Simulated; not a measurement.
Cell and atoms of molten Si₂₄C₄₀: The frame is taken from the liquid, at a set temperature of 3500 K (mean kinetic temperature of the stretch 3426 K), run with the CHGNet potential and a short-range wall. The volume is set by the preparation, not predicted. It is a model cell: composition and starting density were chosen by hand, and all elements were melted together. The stretch lasted under a few ps.

```
CELL_PARAMETERS angstrom
      8.85182     0.00000     0.00000
      0.00000     8.85182     0.00000
      0.00000     0.00000     8.85182
ATOMIC_POSITIONS crystal
  Si 0.61394 0.06152 0.90987
  Si 0.72285 0.64627 0.38544
  Si 0.42616 0.39803 0.97120
  Si 0.87455 0.27992 0.79295
  Si 0.15007 0.25508 0.24698
  Si 0.47375 0.73200 0.82666
  Si 0.77859 0.13323 0.22977
  Si 0.37059 0.58757 0.41140
  Si 0.93907 0.67461 0.75248
  Si 0.43000 0.33903 0.39013
  Si 0.87885 0.96569 0.72306
  Si 0.25517 0.49848 0.67050
  Si 0.21985 0.59038 0.90601
  Si 0.52925 0.94174 0.36762
  Si 0.38681 0.95939 0.09384
  Si 0.42640 0.86134 0.56852
  Si 0.27238 0.21570 0.74392
  Si 0.07571 0.91912 0.91162
  Si 0.71634 0.61965 0.06218
  Si 0.19478 0.10392 0.05754
  Si 0.00460 0.06610 0.53951
  Si 0.99681 0.45834 0.40175
  Si 0.99518 0.73003 0.37221
  Si 0.56475 0.40074 0.68756
  C  0.87992 0.23765 0.58731
  C  0.15761 0.82088 0.44978
  C  0.96466 0.03460 0.26635
  C  0.39782 0.72196 0.18082
  C  0.33203 0.75143 0.04198
  C  0.97329 0.16559 0.93524
  C  0.63409 0.84496 0.86615
  C  0.16118 0.58070 0.27778
  C  0.74150 0.38938 0.37489
  C  0.83935 0.35893 0.09325
  C  0.28354 0.96857 0.86770
  C  0.41211 0.10475 0.45209
  C  0.43490 0.09519 0.62630
  C  0.13140 0.37429 0.54318
  C  0.48724 0.20433 0.71738
  C  0.38850 0.46218 0.20410
  C  0.23402 0.39154 0.85813
  C  0.43142 0.46884 0.57759
  C  0.91512 0.78152 0.15869
  C  0.70928 0.44407 0.53099
  C  0.87510 0.49260 0.73456
  C  0.48906 0.74919 0.43460
  C  0.79816 0.85035 0.95947
  C  0.57174 0.52450 0.87784
  C  0.89663 0.68263 0.05030
  C  0.09688 0.95621 0.23530
  C  0.48693 0.14303 0.07145
  C  0.45077 0.97410 0.72298
  C  0.27728 0.20940 0.40803
  C  0.71505 0.23297 0.39503
  C  0.81325 0.89678 0.13014
  C  0.78981 0.56251 0.62126
  C  0.22628 0.48703 0.18503
  C  0.16854 0.22433 0.53816
  C  0.85711 0.67865 0.54002
  C  0.05886 0.69288 0.96262
  C  0.77150 0.45812 0.18633
  C  0.77653 0.14479 0.50538
  C  0.20168 0.91690 0.54644
  C  0.96303 0.29387 0.01980
```

Calculation: PBE, scalar-relativistic without spin-orbit coupling (plane waves to 420 eV, PAW). Sampling: one k-point at (1/4, 1/4, 1/4); Fermi-Dirac width 0.1 eV; no spin polarisation.

Q: What static pressure (without the ions' kinetic part) does the frame have on this sampling and cutoff?

A: 85.9 kbar

Q: List the forces that the calculation returns.

A: 
```tsv
atom	Fx	Fy	Fz
Si1	-1.26	0.69	-1.14
Si2	-3.00	1.52	-1.50
Si3	0.69	-0.77	2.50
Si4	-1.01	1.24	-1.74
Si5	-1.58	2.10	-0.18
Si6	-0.55	-2.40	0.57
Si7	0.11	-2.77	-2.70
Si8	-1.31	2.93	-1.82
Si9	2.80	3.65	1.86
Si10	2.08	-1.15	-0.88
Si11	-1.50	-2.07	2.26
Si12	-2.24	0.49	-0.72
Si13	-0.36	1.24	2.24
Si14	1.84	2.14	-5.00
Si15	1.86	-1.90	0.00
Si16	-5.33	-1.60	4.21
Si17	-1.00	-1.55	2.12
Si18	-0.25	-1.76	-0.58
Si19	-5.27	-2.53	-0.30
Si20	-1.32	-0.04	-1.85
Si21	2.18	0.85	-2.26
Si22	0.89	-2.06	-0.42
Si23	0.87	-0.67	-2.23
Si24	4.38	-1.57	3.05
C25	-1.50	-1.87	1.92
C26	-0.62	-0.53	-0.16
C27	3.09	1.59	1.64
C28	-0.81	0.37	-2.68
C29	2.20	-1.36	0.79
C30	1.52	0.42	-0.72
C31	4.35	2.58	2.71
C32	-1.76	2.23	3.98
C33	0.35	0.87	0.25
C34	1.66	-2.27	0.98
C35	0.08	2.47	-0.46
C36	-0.27	-0.39	0.81
C37	0.53	1.26	-4.54
C38	-2.55	3.96	0.08
C39	1.91	3.93	2.88
C40	0.26	-0.85	-0.73
C41	1.59	-1.36	0.18
C42	-3.57	1.36	-5.06
C43	0.40	2.73	8.31
C44	0.27	1.65	0.60
C45	0.04	-1.84	2.54
C46	3.61	-1.77	-1.13
C47	-2.86	-0.97	0.90
C48	-0.30	-0.33	0.37
C49	5.87	-1.50	-7.47
C50	-2.24	1.99	-0.75
C51	1.64	0.37	-1.04
C52	-0.74	0.05	3.95
C53	-0.22	-2.54	1.72
C54	-1.00	-0.83	-3.24
C55	-1.51	1.62	-2.58
C56	-0.75	-4.56	-2.24
C57	1.18	-3.41	-1.95
C58	1.13	-1.79	1.02
C59	2.37	3.02	-1.60
C60	-3.73	1.34	-0.92
C61	-0.77	-1.36	1.72
C62	1.26	1.98	1.73
C63	1.10	-0.67	0.72
C64	-2.95	0.39	2.03
```
(forces in eV/Å)
